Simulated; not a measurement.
BN (model structure, started from the SiC type, P3m1, No. 156, 20 atoms in the cell)

The numbers are results of PBEsol (plane waves, PAW), not measurements.

Numerical settings: plane-wave cutoff 520 eV, 18×18×2 k mesh (along the axes of the cell as run), Fermi–Dirac smearing 0.01 eV, scalar-relativistic PAW data made under PBE.

Cell (relaxed with PBEsol):

```cif
data_B10N10
_chemical_formula_sum 'B10 N10'
_space_group_name_H-M_alt 'P 1'
_space_group_IT_number 1
_cell_length_a 2.54608
_cell_length_b 2.54608
_cell_length_c 20.89585
_cell_angle_alpha 90.000
_cell_angle_beta 90.000
_cell_angle_gamma 120.000
loop_
_space_group_symop_operation_xyz
  'x, y, z'
loop_
_atom_site_label
_atom_site_type_symbol
_atom_site_fract_x
_atom_site_fract_y
_atom_site_fract_z
_atom_site_occupancy
B1 B 0.00000 0.00000 0.19983 1
B2 B 0.00000 0.00000 0.40004 1
B3 B 0.33333 0.66667 0.29968 1
B4 B 0.00000 0.00000 0.60022 1
B5 B 0.33333 0.66667 0.99985 1
B6 B 0.33333 0.66667 0.70002 1
B7 B 0.66667 0.33333 0.90000 1
B8 B 0.00000 0.00000 0.80040 1
B9 B 0.66667 0.33333 0.10022 1
B10 B 0.66667 0.33333 0.49985 1
N1 N 0.33333 0.66667 0.77537 1
N2 N 0.33333 0.66667 0.07519 1
N3 N 0.00000 0.00000 0.67491 1
N4 N 0.00000 0.00000 0.27457 1
N5 N 0.66667 0.33333 0.17493 1
N6 N 0.66667 0.33333 0.57520 1
N7 N 0.00000 0.00000 0.47474 1
N8 N 0.66667 0.33333 0.97475 1
N9 N 0.33333 0.66667 0.37502 1
N10 N 0.00000 0.00000 0.87511 1
```

| Item | Value |
|---|---|
| band gap | 5.07 eV (indirect) |
| smallest direct gap on the k points sampled | 7.10 eV |
| Γ–Γ gap | 8.61 eV |

Note: the relaxation could raise the start's symmetry but not lower it, so the cell can be a saddle point.

The result took very roughly 110 core-seconds.

A model structure was made by putting elements into a prototype or built by hand; it is no filed structure, need not be a known phase, and can be a saddle point held by its symmetry.

The program is a first-principles code.
